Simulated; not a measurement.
Start of a relaxation of fcc Pb (0 0 1) on alpha cristobalite (0 0 1) (film strained to the substrate, started from cuts of the bulks and a machine-learned relaxation; slabs Si8O14 and Pb8, which can lie off the formulas), prepared with a machine-learned potential:

```
CELL_PARAMETERS angstrom
      5.08305     0.00000    -0.00400
      0.00000     5.08305    -0.00634
     -0.44305    -2.14898    24.97877
ATOMIC_POSITIONS crystal
  Si 0.21844 0.28577 0.19244
  Si 0.71594 0.78949 0.04152
  Si 0.71194 0.32983 0.12035
  Si 0.31681 0.81626 0.26298
  O  0.27457 0.50753 0.24183
  O  0.41517 0.32416 0.14345
  O  0.76033 0.60116 0.09278
  O  0.91762 0.31299 0.17051
  O  0.25696 0.99455 0.21327
  O  0.75081 0.08522 0.07562
  Si 0.24483 0.41735 0.47571
  Si 0.82314 0.93735 0.33323
  Si 0.73797 0.46767 0.40371
  Si 0.24025 0.95377 0.55321
  O  0.30015 0.65780 0.52126
  O  0.44186 0.43416 0.42562
  O  0.76982 0.75942 0.38291
  O  0.94410 0.43342 0.45286
  O  0.12264 0.89278 0.31274
  O  0.28924 0.14031 0.50187
  O  0.62017 0.86036 0.28342
  O  0.78755 0.24657 0.35430
  Pb 0.40754 0.38225 0.75047
  Pb 0.91551 0.88871 0.75073
  Pb 0.91412 0.33879 0.65655
  Pb 0.42787 0.83265 0.65592
  Pb 0.43468 0.50084 0.95422
  Pb 0.95458 0.99049 0.95056
  Pb 0.91841 0.44844 0.85530
  Pb 0.42853 0.94718 0.85609
```

The numbers are results of PBE (plane waves to 420 eV, PAW), not measurements. Spin–orbit coupling is left out; the runs are not spin-polarised. Its k-point mesh 6×6×1, Fermi–Dirac width 0.05 eV.

Held fixed: cell quantities a, b, gamma; free forces relaxed under 0.04 eV/Å.

What does it relax into, and how much energy is released?

The energy falls by 0.640 eV, and the end has space group P1.

```
CELL_PARAMETERS angstrom
      5.08294    -0.00057     0.03441
     -0.00049     5.08065     0.15633
     -0.25458    -1.34940    24.29762
ATOMIC_POSITIONS crystal
  Si 0.14083 0.32951 0.18989
  Si 0.67908 0.88791 0.03726
  Si 0.64000 0.40189 0.11673
  Si 0.22948 0.83794 0.26293
  O  0.20168 0.53555 0.24041
  O  0.33970 0.37006 0.13855
  O  0.67306 0.69355 0.09129
  O  0.84098 0.37009 0.16824
  O  0.17051 0.03237 0.21232
  O  0.69764 0.18397 0.06798
  Si 0.14681 0.36978 0.48240
  Si 0.73077 0.93378 0.33608
  Si 0.64509 0.44221 0.40916
  Si 0.18426 0.88354 0.56189
  O  0.20612 0.58759 0.53117
  O  0.34639 0.40094 0.43095
  O  0.67324 0.73930 0.38668
  O  0.84610 0.40234 0.46045
  O  0.02898 0.88948 0.31391
  O  0.17971 0.07811 0.50788
  O  0.52847 0.88230 0.28511
  O  0.70410 0.23615 0.35864
  Pb 0.64162 0.38294 0.74697
  Pb 0.15535 0.88546 0.74728
  Pb 0.13916 0.37226 0.65351
  Pb 0.67718 0.88179 0.63825
  Pb 0.64363 0.40020 0.94555
  Pb 0.17410 0.89045 0.96020
  Pb 0.14250 0.38870 0.85207
  Pb 0.65502 0.88710 0.85167
```
